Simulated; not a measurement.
**A computed series for TiB2: element substitutions**

The parent structure is TiB2 (space group P6/mmm, No. 191; a = 3.017 Å, c = 3.185 Å).

Each row replaces one element on all its sites; cell and atoms are relaxed.

Levels (PAW, earlier PAW set): PBEsol (420 eV, no SOC); r2SCAN (500 eV, without spin-orbit coupling); PBEsol+SOC (420 eV, noncollinear with spin-orbit coupling).

Pressures by level, all at the geometries relaxed with PBEsol:

| case | PBEsol | r2SCAN | PBEsol+SOC |
|---|---|---|---|
| base | 0.0 GPa | 4.3 GPa | 0.0 GPa |
| B → C | 0.0 GPa | 5.0 GPa | 0.0 GPa |
| Ti → Ca | 0.0 GPa | 3.2 GPa | 0.0 GPa |

Single points use the geometry relaxed with PBEsol. Their cutoffs differ, which shifts pressures a little. The mesh for TiB2, a metal, was chosen as for an insulator (13×13×10) and is coarser than those for TiC2 (20×20×12) and CaB2 (17×17×12). Differences between runs with and without spin-orbit coupling are approximate. No phonon test of stability was made. As relaxed here, TiC2 is a hypothetical phase, not in the database extracts checked. For CaB2 in this form, whether it has been made was not checked. The runs without spin-orbit coupling are not spin-polarised. The cell of TiC2 changed shape markedly on relaxing (to a = 2.661 Å, c = 3.756 Å) but kept the parent's space group and atomic sites.
